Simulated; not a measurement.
InP under load (space group F-43m), the program with PBE with spin-orbit coupling, rigid bands. Condition of this run: hydrostatic pressure of -2 GPa (compression positive) (the target of the relaxation). Band gap 0.46 eV, N_c = 2.48e17 cm⁻³ and N_v = 2.49e19 cm⁻³ at 300 K, conductivity masses of 0.0511 mₑ (electrons) and 0.597 mₑ (holes). Take k_BT = 0.02585 eV.

Find the intrinsic carrier density and the intrinsic Fermi level.

n_i = √(N_c N_v) exp(−E_g/2k_BT) = 2.48e18 × exp(−8.90) = 3.4e14 cm⁻³. The level lies (k_BT/2) ln(N_v/N_c) = 60 meV from mid-gap (positive towards the conduction band). Each 0.1 eV added to the gap lowers n_i by a factor of 6.9.

What thermal injection velocity √(2k_BT/πm) limits a ballistic channel?

2.38e7 cm/s for electrons and 6.96e6 cm/s for holes, a ratio of √(m_h/m_e) = 3.42, for dilute carriers.

Rigid bands with the computed gap, which PBE puts far too low for InP, so the real n_i is orders of magnitude smaller; masses take one relaxation time for all states. Geometry: cell and atoms relaxed with PBEsol.
